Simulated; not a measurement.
A structure of Cd(S,Se) alloy cell Cd4S3Se (wurtzite start) off equilibrium:

```yaml
crystal:
  lattice:
    - [8.50646, 0.00000, 0.00000]
    - [0.00000, 7.36665, 0.00000]
    - [0.00000, 0.00000, 6.93603]
  atoms:
    - { symbol: Cd, position: [0.00000, 0.32035, 0.99079] }
    - { symbol: Cd, position: [0.50000, 0.33468, 0.00167] }
    - { symbol: Cd, position: [0.26015, 0.83897, 0.00515] }
    - { symbol: Cd, position: [0.73985, 0.83897, 0.00515] }
    - { symbol: Cd, position: [0.26015, 0.16103, 0.50515] }
    - { symbol: Cd, position: [0.73985, 0.16103, 0.50515] }
    - { symbol: Cd, position: [0.50000, 0.66532, 0.50167] }
    - { symbol: Cd, position: [0.00000, 0.67965, 0.49080] }
    - { symbol: Se, position: [0.00000, 0.33071, 0.37660] }
    - { symbol: S, position: [0.50000, 0.33504, 0.37400] }
    - { symbol: S, position: [0.25358, 0.83354, 0.37532] }
    - { symbol: S, position: [0.74642, 0.83354, 0.37532] }
    - { symbol: S, position: [0.25358, 0.16646, 0.87532] }
    - { symbol: S, position: [0.74642, 0.16646, 0.87532] }
    - { symbol: S, position: [0.50000, 0.66496, 0.87400] }
    - { symbol: Se, position: [0.00000, 0.66929, 0.87660] }
```

Computed with PBE (plane waves to 420 eV, PAW). Spin–orbit coupling is left out. Its k-point mesh 3×4×4, Fermi–Dirac width 0.01 eV.

Problem. What forces act on the atoms (eV/Å, in the order given), and what is the pressure?

Solution. 
| atom | Fx | Fy | Fz |
|---|---|---|---|
| Cd1 | 0.000 | 0.096 | 0.013 |
| Cd2 | 0.000 | 0.030 | -0.023 |
| Cd3 | -0.078 | -0.053 | -0.079 |
| Cd4 | 0.078 | -0.053 | -0.079 |
| Cd5 | -0.078 | 0.053 | -0.079 |
| Cd6 | 0.078 | 0.053 | -0.079 |
| Cd7 | 0.000 | -0.030 | -0.023 |
| Cd8 | 0.000 | -0.096 | 0.013 |
| Se9 | 0.000 | -0.046 | 0.031 |
| S10 | 0.000 | -0.004 | 0.055 |
| S11 | 0.123 | 0.039 | 0.041 |
| S12 | -0.123 | 0.039 | 0.041 |
| S13 | 0.123 | -0.039 | 0.041 |
| S14 | -0.123 | -0.039 | 0.041 |
| S15 | 0.000 | 0.004 | 0.055 |
| Se16 | 0.000 | 0.046 | 0.031 |

Pressure: -0.47 GPa.
